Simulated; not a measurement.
Step 2 of the relaxation of Si vacancy + O on the C site in 4H silicon carbide, charge −1: positions (Å) and forces (eV/Å). All values below come from PBE, PAW (plane waves to 420 eV). 2×2×2 shifted k-points, spin-polarised from a moment of 1 μB. The relaxation began from the geometry relaxed at the charge before, with small random moves.

```
95
Lattice="9.2823 0.0000 0.0000 0.0000 10.7182 0.0000 0.0000 0.0000 10.1293" Properties=species:S:1:pos:R:3:forces:R:3 pbc="T T T"
Si    -0.0034     0.0009    10.1386    0.1583    0.1848    0.2291
Si    -0.0050     1.7611     2.5508    0.2227    0.4350    0.4260
Si     0.0020     3.5785     7.6003   -0.0270   -0.2454   -0.3993
Si     1.5815     0.9042     7.5991   -0.3391    0.2142    0.2970
Si     1.5222     2.6602     5.0466   -0.2230   -0.3269   -0.8337
Si     1.5521     2.6768    10.1256    0.0161    0.1704    0.1127
Si     1.5481     4.4491     2.5406   -0.0465   -0.0547    0.0208
C      0.0051     0.0012     1.8880   -0.2211   -0.1926   -0.2378
O      0.0009     0.0141     7.2119    0.0189   -0.2177    0.1319
C      0.0060     1.9083     4.3709   -0.1710    0.3353    0.1140
C      0.0100     3.5747     9.4853   -0.0985    0.0423    0.2357
C      1.5450     0.8997     9.4942    0.0672   -0.2139   -0.3074
C      1.5528     2.6730     1.8728   -0.0641   -0.0198    0.0705
C      1.5296     2.6506     6.9238   -0.0326    0.1339    0.8132
C      1.5622     4.4710     4.4457    0.1027    0.1739   -0.0332
Si     0.0007     5.3546     5.0452    0.0299   -0.1145    0.0113
Si     0.0026     5.3585    10.1373    0.0559   -0.0349    0.0030
Si     0.0016     7.1491     2.5405   -0.0159   -0.0533   -0.1695
Si     0.0011     8.9081     7.6391    0.0089   -0.0411   -0.4897
Si     1.5431     6.2552     7.5913   -0.0212   -0.0022   -0.0129
Si     1.5344     8.0796     5.0315    0.1786    0.0447    0.0237
Si     1.5523     8.0325    10.1381   -0.0116    0.1419   -0.0302
Si     1.5366     9.8444     2.5509    0.2419   -0.2465    0.5646
C      0.0013     5.3521     1.9056    0.0162    0.0523   -0.0838
C      0.0026     5.3558     6.9522   -0.0135    0.0569    0.0644
C     -0.0021     7.1361     4.4351    0.0738    0.0763    0.0333
C      0.0008     8.9494     9.4984   -0.0256   -0.3787    0.1105
C      1.5471     6.2541     9.4939   -0.0058   -0.0324    0.0193
C      1.5404     8.0376     1.8872    0.0389    0.0752    0.0400
C      1.5456     8.0633     6.9617   -0.3521    0.1089   -0.0559
C      1.6577     9.7727     4.3943   -0.1072   -0.2787   -0.5145
Si     3.0493    -0.0137     5.0340    0.0287    0.4036   -0.1078
Si     3.1003     0.0038    10.1321   -0.0355    0.0394    0.0256
Si     3.0907     1.7876     2.5328   -0.0796   -0.0289   -0.2330
Si     3.0956     3.5727     7.5874   -0.1118   -0.1089   -0.1064
Si     4.6447     0.9116     7.5867   -0.0480   -0.2887   -0.1429
Si     4.6401     2.6734     5.0401    0.0782   -0.2192   -0.1502
Si     4.6428     2.6846    10.1269   -0.0060   -0.0185    0.0026
Si     4.6408     4.4679     2.5315    0.0001   -0.0313   -0.0162
C      3.0973     0.0078     1.8856   -0.0410    0.0037   -0.1028
C      3.0576     0.0049     6.9443    0.4089   -0.3752    0.2113
C      3.0956     1.7920     4.4132    0.0019   -0.0215    0.4394
C      3.0947     3.5750     9.4858    0.0374   -0.0034    0.0141
C      4.6433     0.8991     9.4823   -0.0532    0.0241    0.0065
C      4.6387     2.6803     1.8902    0.0378    0.1385   -0.0397
C      4.6432     2.6832     6.9461    0.0056    0.0668    0.0464
C      4.6427     4.4554     4.4346    0.0029    0.0393    0.0084
Si     3.1029     5.3639     5.0516   -0.0470   -0.0261   -0.0483
Si     3.0934     5.3592    10.1325    0.0073    0.0026   -0.0171
Si     3.0910     7.1577     2.5445   -0.0515   -0.0696   -0.0447
Si     3.0917     8.9201     7.6018    0.1510    0.4000   -0.2483
Si     4.6475     6.2536     7.5963   -0.0755   -0.0506   -0.0027
Si     4.6479     8.0653     5.0514   -0.0927   -0.0541   -0.0734
Si     4.6400     8.0426    10.1378   -0.0015   -0.0206    0.0169
Si     4.6376     9.8387     2.5511    0.0289    0.0343   -0.0412
C      3.0876     5.3605     1.8977    0.1148    0.0570    0.0073
C      3.0919     5.3627     6.9559    0.0363    0.0276    0.0569
C      3.1102     7.1374     4.4430   -0.1336    0.0766    0.0850
C      3.0964     8.9366     9.4891   -0.0503   -0.0737    0.2836
C      4.6423     6.2554     9.5023    0.0076   -0.0111    0.0170
C      4.6390     8.0492     1.9049    0.0786   -0.0735   -0.0356
C      4.6433     8.0444     6.9607   -0.0648   -0.0653   -0.0074
C      4.6433     9.8633     4.4554   -0.0189   -0.2321   -0.1072
Si     6.2351    -0.0037     5.0157    0.0302    0.0689    0.3201
Si     6.1762     0.0000    10.1292    0.2477    0.0226   -0.0391
Si     6.1879     1.7849     2.5161    0.1177   -0.0496    0.0789
Si     6.1981     3.5620     7.5884   -0.1270    0.1019    0.0323
Si     7.7005     0.9180     7.6047    0.2710   -0.2155    0.2876
Si     7.7501     2.6609     5.0150    0.6374   -0.4173    0.1343
Si     7.7383     2.6879    10.1290    0.0528   -0.1371   -0.0153
Si     7.7412     4.4523     2.5408   -0.0484   -0.0635    0.0224
C      6.1786     0.0044     1.8756    0.1845   -0.0627    0.0916
C      6.2267     0.0002     6.9498   -0.3352   -0.1626   -0.0432
C      6.1985     1.7839     4.4221   -0.3804    0.2349   -0.0876
C      6.1924     3.5772     9.4908   -0.0423   -0.0465    0.0018
C      7.7500     0.8898     9.4890   -0.3773    0.1094   -0.0565
C      7.7384     2.6708     1.8775   -0.1517    0.0813   -0.0331
C      7.7429     2.6492     6.9565    0.3221    0.2933   -0.2295
C      7.7212     4.4663     4.4470   -0.1193    0.3096   -0.0983
Si     6.1816     5.3602     5.0574    0.0272    0.0191   -0.0841
Si     6.1914     5.3589    10.1334    0.0052    0.0672    0.0182
Si     6.1946     7.1532     2.5464   -0.0376    0.0615    0.0011
Si     6.1786     8.9289     7.6026    0.2832    0.1350   -0.3419
Si     7.7452     6.2549     7.5938    0.0240   -0.0299   -0.0620
Si     7.7533     8.0741     5.0459   -0.2496    0.2878   -0.3869
Si     7.7285     8.0356    10.1380    0.0990    0.0631    0.0016
Si     7.7452     9.8217     2.5628   -0.1862    0.2743    0.0761
C      6.1942     5.3625     1.9030   -0.0315   -0.0341   -0.0958
C      6.1958     5.3566     6.9624    0.0316    0.0327   -0.0066
C      6.1769     7.1359     4.4482    0.1962    0.0080    0.0484
C      6.1865     8.9271     9.4872   -0.0085    0.0747    0.3028
C      7.7432     6.2532     9.4952   -0.0826    0.0054    0.0416
C      7.7419     8.0414     1.8915   -0.0240   -0.1722   -0.0973
C      7.7498     8.0569     6.9478    0.0177    0.3106    0.4057
C      7.6231     9.7725     4.3810    0.0846   -0.5039   -0.0380
```

The cell's energy here lies 0.16 eV above the relaxed end, reached after 8 steps.
